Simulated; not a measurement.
How far PBE and PBEsol part for Cu, tensor shear ε_xz = −1.91 %

The reference is Cu in the fcc (Cu type) structure (space group Fm-3m, No. 225; a = 3.629 Å; relaxed with 0.1 eV smearing). Axes: x, y, z lie along the cube axes.

(Cell as relaxed with PBE.)

Levels (PAW, earlier PAW set): PBE (420 eV, spin-orbit coupling left out); PBEsol (420 eV, without spin-orbit coupling).

Each level relaxes its own structure.

```json
[
 {"base": "volume per atom", "PBE": "11.95 Å³", "PBEsol": "11.31 Å³"},
 {"base": "lattice parameter a", "PBE": "3.629 Å", "PBEsol": "3.563 Å"},
 {"base": "band gap", "PBE": "zero", "PBEsol": "zero"}
]
```

The change: tensor shear ε_xz = −1.91 % (engineering shear γ = -0.0382); the atoms relax in the strained cell.

| quantity | PBE | PBEsol |
|---|---|---|
| energy relative to the base (free energy F) | +4.3 meV/atom | +4.9 meV/atom |
| shortest interatomic distance | 2.517 Å | 2.472 Å |
| pressure (mean of the normal stresses, compression positive) | 0.2 GPa | 0.3 GPa |

PBE's energy relative to the base lies 0.6 meV/atom below PBEsol's; PBE's shortest interatomic distance lies 0.0455 Å above PBEsol's (1.8 %). Neither level is exact; PBEsol is the comparison here, not a measurement.

Stability against distortions was not tested. All final runs are without spin polarisation.
